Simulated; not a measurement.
# Hypothetical rutile SnS2, element substitutions

Consider SnS₂ in the rutile structure (space group P4_2/mnm, No. 136; a = 6.201 Å, c = 3.807 Å; a hypothetical phase, not in the database extracts checked).

Each row replaces one element on all its sites; cell and atoms are relaxed.

Computed with Kohn–Sham DFT with the PBE functional, run with PAW and 420 eV plane waves, scalar-relativistic without spin-orbit coupling, earlier PAW set.

Candidates:
(a) S → Pt
(b) Sn → Si
(c) Sn → Ge

Before the change:

| Property | Result |
|---|---|
| c/a ratio | 0.614 |

**Question.** Order them by c/a ratio, lowest first.

**Answer.** (b) Sn → Si (0.575), (c) Sn → Ge (0.580), (a) S → Pt (0.802)

No phonon test of stability was made. As relaxed here, SnPt2, SiS2 and GeS2 are hypothetical phases, not in the database extracts checked. All final runs are without spin polarisation. SnPt2 changed shape or symmetry markedly on relaxing and may have left the parent's structure type.
